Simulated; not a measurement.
# Effect of biaxial strain +1.82 %, plane normal [001] on B

Start from B in a hypothetical metallic structure, relaxed at zero pressure (space group Cmce, No. 64; a = 2.938 Å, b = 5.324 Å, c = 3.264 Å). It isn't boron's stable form, which is built of icosahedra and semiconducting. Axes: x, y, z lie along a, b, c of the conventional cell.

Now apply this change: tensile biaxial strain of 1.82 % in the plane normal to [001], as in epitaxy on a mismatched substrate; the out-of-plane cell vector and the atoms relax.

Computed with DFT with PBE, PAW potentials and a 420 eV plane-wave cutoff, scalar-relativistic without spin-orbit coupling. k-mesh 13×13×10 (Γ-centred); smearing 0.05 eV (Fermi–Dirac).

The space group stays Cmce (No. 64) and the pressure goes from zero to -8.3 GPa. The band gap is still zero and the out-of-plane strain comes out as -0.29 % (rough). The mean in-plane stress (compression positive) is -12.5 GPa (rough).

Final structure (turned so that z lies along the plane normal):

```xyz
4
Lattice="2.9914 0.0000 0.0000 1.4957 2.7107 0.0000 0.0000 0.0000 3.2545" Properties=species:S:1:pos:R:3 pbc="T T T"
B      1.4957     0.8434     1.9222
B      2.9914     1.8673     1.3324
B      2.9914     0.8434     2.9597
B      1.4957     1.8673     0.2949
```

For a metal this mesh is rough: anisotropic stresses are uncertain by several tenths of a GPa, and small strain energies follow. Relaxations keep the symmetry of their start, so a distortion to a lower symmetry or another phase is not found.
